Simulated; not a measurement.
Abridged output:

```
Relaxation: its limit of steps is 50 (relax.max_steps)
Pseudopotential: Pt, paw, valence charge 18
Pseudopotential: S, paw, valence charge 6
Crystal: 3 atoms, lattice volume = 49.170 Å³
Basis set: ecut = 420 eV, 963 PW (Γ), exchange–correlation on 50×50×60 points (8 copies of the dense FFT grid, shifted against one another)
Bands: 19, of which v1, the nominal top of the filled ones, is band 15 counted from 1 (14 counted from 0)
Symmetry: 12 space group operations
k-points: 460 of 4693
Functional: x = pbesol(κ = 0.804, μ = 0.12345679012345678), c = pbesol(β = 0.046)
SCF iter   1: F=—  HF=-14156.064782 eV  |F-HF|=—  |Δ(HF+E_count)|=         —  Δρ=5.07e-3  dr2=1.39e-2  ethr=1.77e-3  ⟨swp⟩=5.0  Hψ=42192  notcnv=0
SCF iter   2: F=—  HF=-14156.062637 eV  |F-HF|=—  |Δ(HF+E_count)|=   2.14e-3  Δρ=2.94e-3  dr2=4.78e-3  ethr=4.64e-5  ⟨swp⟩=1.6  Hψ=14160  notcnv=0
SCF 1 converged in 7 iterations: F = -14156.061457 eV  dr2 = 1.54e-8
relax step   1: F+E_penalty+E_count = -14156.06145733 eV  Δ(F+E_penalty+E_count) = +0.000e0 eV  max|allowed force component| = 2.396e-1 eV/Å  Δτ_max = 0.0000 Å  P = -4.536 GPa  Ω = 49.170 Å³  fix = [a, b, gamma]  reactions: a -5.783, b -5.783 GPa  (7 SCF iters, dr2 threshold 1.00e-7 eV, accepted)
[... steps on the carried basis left out ...]
relax step   4: F+E_penalty+E_count = -14156.06680772 eV  Δ(F+E_penalty+E_count) = -3.563e-6 eV  max|allowed force component| = 4.608e-5 eV/Å  Δτ_max = 0.0003 Å  P = -2.800 GPa  Ω = 48.733 Å³  energy of the carried Pulay correction = +8.338e-5 eV  fix = [a, b, gamma]  reactions: a -4.198, b -4.198 GPa  (4 SCF iters, dr2 threshold 7.46e-10 eV, accepted)
Crystal: 3 atoms, lattice volume = 48.733 Å³
SCF iter   1: F=—  HF=-14156.066685 eV  |F-HF|=—  |Δ(HF+E_count)|=         —  Δρ=1.57e-5  dr2=1.77e-8  ethr=8.49e-8  ⟨swp⟩=3.0  Hψ=67464  notcnv=0
SCF iter   2: F=—  HF=-14156.066730 eV  |F-HF|=—  |Δ(HF+E_count)|=   4.51e-5  Δρ=7.91e-6  dr2=4.37e-9  ethr=5.90e-11  ⟨swp⟩=2.0  Hψ=15658  notcnv=0
SCF 5 converged in 6 iterations: F = -14156.066730 eV  dr2 = 9.60e-13
SCF converged after 6 iterations
Free energy (F): -14156.066730 eV
Internal energy: -14156.055344 eV  (E = F + TS)
E sigma→0 (E₀):  -14156.061037 eV
Entropy (-TS):   -0.011386 eV (-3.795 meV/atom)
Fermi energy:    13.357917 eV
  E_disp       = -1.227316  (pairwise vdW)
--- Forces (eV/Å), atoms counted from 1 ---
  atom   1  Pt     0.00000000    -0.00000000     0.00000000
  atom   2  S      0.00000000     0.00000000     0.00005347
  atom   3  S      0.00000000    -0.00000000    -0.00005347
--- Stress (GPa, compression-positive) ---
       -4.195348      -0.000000      -0.000000
       -0.000000      -4.195348       0.000000
       -0.000000       0.000000      -0.006905
  P = ⅓ Tr σ = -2.7992 GPa (-27.992 kbar)
--- Relaxed structure (4 steps of the walk, 4 accepted, 1 SCFs on fresh bases) ---
  cell:  # Å, volume = 48.7329 Å³
    - [3.612920257210041, -7.990943822456968e-98, -1.7727062468737528e-33]
    - [1.8064601286050206, 3.128880724591304, -1.1249011465307136e-32]
    - [-2.134163091228584e-33, -1.440560086579294e-32, 4.310970752681248]
  atoms:
    - { symbol: Pt, position: [1.6844986292914894e-34, -5.359199592431505e-35, 1.3294126141805543e-19] }
    - { symbol: S, position: [0.33333333333333337, 0.3333333333333333, 0.26899072417104675] }
    - { symbol: S, position: [0.6666666666666667, 0.6666666666666666, 0.7310092758289533] }
```

Q: What was computed, and what are the main results?

A: PtS2, 3 atoms in the cell, with the program, PBEsol-D3(BJ), PAW, cutoff 420 eV, no spin-orbit coupling. The last SCF converged to F = -14156.066730 eV, or -4718.6889 eV per atom, at a pressure of -2.80 GPa. The total energy compares only with runs of the same code, potentials and settings.

The cells carry an imposed strain or load. Whether these cells are dynamically stable was not tested. All final runs are without spin polarisation. The cell was made from PtS2 in the CdI2 type structure (space group P-3m1, No. 164; layered) by this change: biaxial strain +1.50 %, plane normal [001], relaxed out of plane.

Keys are those of the program.
